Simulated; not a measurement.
A structure of AlN-ML on AlN-ML (facing atoms over hollows or bridges; AlN-ML a predicted or substrate-bound sheet, here free) off equilibrium:

```
CELL_PARAMETERS angstrom
      3.12142     0.00000     0.00000
     -1.56071     2.70323     0.00000
      0.00000     0.00000    21.55000
ATOMIC_POSITIONS crystal
  Al 0.33333 0.66667 0.41763
  N  0.66667 0.33333 0.41763
  Al 0.66667 0.66667 0.58237
  N  0.00000 0.33333 0.58237
```

The numbers are results of PBE+D3(BJ) (plane waves to 420 eV, PAW), not measurements. No spin–orbit coupling. Its k-point mesh 12×12×1, Fermi–Dirac width 0.01 eV. A dipole correction is on.

Problem. What forces act on the atoms (eV/Å, in the order given)?

Solution. 
| atom | Fx | Fy | Fz |
|---|---|---|---|
| Al1 | -0.035 | -0.039 | 0.133 |
| N2 | -0.080 | 0.039 | -0.062 |
| Al3 | 0.035 | -0.039 | -0.133 |
| N4 | 0.080 | 0.039 | 0.062 |
